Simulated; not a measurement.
# A short convergence ladder for HfZrCN (R3m, 4 atoms in the cell)

```yaml
crystal:
  lattice:
    - [1.64252, 0.94831, 5.37771]
    - [-1.64252, 0.94831, 5.37771]
    - [0.00000, -1.89662, 5.37771]
  atoms:
    - { symbol: Zr, position: [0.50131, 0.50131, 0.50131] }
    - { symbol: Hf, position: [0.99905, 0.99905, 0.99905] }
    - { symbol: C, position: [0.25206, 0.25206, 0.25206] }
    - { symbol: N, position: [0.74760, 0.74760, 0.74760] }
```

Base method: LDA (PW92), default PAW files made with PBE (plane waves).

Base settings: basis.ecutwfc = 420 eV; kpoints.mp_grid.grid = 12 12 12; hamiltonian.xc = lda; hamiltonian.pseudopotentials = {kind: paw} (the program's default PAW files); scf.occupations.method = fermi_dirac; scf.occupations.width = 0.1 eV.

Core times come from one kind of shared machine, to one figure; runs under 30 s give none. They scatter by nearly a factor of two between runs with equal numbers of relaxation steps, so they show no trend of cost with the threshold.

**The force threshold of a relaxation**

On HfZrCN (R3m, 4 atoms in the cell): one atom moved by 0.15 angstrom.

In this ladder: relax = atoms.

The mesh stays at the base's, so the ladder's end is converged at best in this setting alone.

Only quantities that move along the ladder and can be compared are tabulated.

```tsv
relax.f_tol	largest force left (eV/Å)	relaxation steps	core time / last (rough)
0.2 eV/Å	0.0177	5	0.9
0.05 eV/Å	0.0076	5	0.5
0.02 eV/Å	0.0072	6	0.6
0.005 eV/Å	0.0004	7	1
0.001 eV/Å	0.0008	7	1
```

Coarsest relax.f_tol that holds the largest force left within 0.01 eV/Å of the last step, with all finer ones: 0.05 eV/Å; the step before is off by 0.017 eV/Å.

On the base run: the starting cell comes from a database of computed structures (which also holds hypothetical and non-ambient phases and stackings), without a prior relaxation at this level. Its lattice was rescaled by up to half a per cent. In the base run, with a pressure of about -15 GPa the cell is away from its equilibrium volume at this level.

Keys are those of the program.
